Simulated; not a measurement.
Start of a relaxation of Sr(Zr,Hf)O3 alloy cell Hf3Sr4ZrO12 (perovskite start), prepared with a machine-learned potential:

```xyz
20
Lattice="4.1279 4.1241 -0.0017 -4.1362 4.1324 -0.0030 0.0013 -0.0048 8.2186" Properties=species:S:1:pos:R:3 pbc="T T T"
Sr     0.0452    -0.1016     0.0146
Sr    -0.0483     0.1124     4.0983
Sr     0.1015     4.0871     0.0090
Sr    -0.1169     4.1798     4.1013
Hf     2.0630     2.0670     2.0545
Hf     2.0634     2.0648     6.1655
Hf    -2.0694     2.0708     2.0535
Zr    -2.0687     2.0685     6.1652
O      1.7166     1.8153     0.0034
O      2.4087     2.3166     4.1065
O     -1.8306     2.4412     0.0178
O     -2.3098     1.7003     4.0904
O     -2.2181     4.1354     2.3837
O     -2.3030     4.1487     5.8281
O      2.2086     4.1297     1.7223
O      2.2950     4.1125     6.4930
O     -0.0027     2.2133     2.3698
O      0.0137     2.3033     5.8452
O     -0.0081     6.0477     1.7383
O     -0.0231     5.9587     6.4815
```

Computed with PBE (plane waves to 420 eV, PAW). No spin–orbit coupling. Its k-point mesh 4×4×3, Fermi–Dirac width 0.01 eV.

Held fixed: nothing of the cell; free forces relaxed under 0.03 eV/Å.

Problem. What does it relax into, and how much energy is released?

Solution. The energy falls by 0.041 eV, and the end has space group P-1.

```xyz
20
Lattice="4.1093 4.1084 -0.0007 -4.1399 4.1391 -0.0008 0.0001 -0.0015 8.2283" Properties=species:S:1:pos:R:3 pbc="T T T"
Sr     0.0873    -0.1362     0.0072
Sr    -0.0908     0.1469     4.1097
Sr     0.1250     4.0401     0.0055
Sr    -0.1593     4.2181     4.1098
Hf     2.0529     2.0596     2.0581
Hf     2.0529     2.0588     6.1722
Hf    -2.0717     2.0749     2.0580
Zr    -2.0717     2.0741     6.1722
O      1.6856     1.8298     0.0013
O      2.4202     2.2893     4.1148
O     -1.8427     2.4466     0.0064
O     -2.3007     1.7031     4.1096
O     -2.3347     4.1373     2.3739
O     -2.3604     4.1421     5.8540
O      2.3005     4.1209     1.7414
O      2.3264     4.1146     6.4896
O     -0.0097     2.3219     2.3719
O     -0.0034     2.3489     5.8563
O     -0.0245     5.9363     1.7434
O     -0.0306     5.9078     6.4873
```
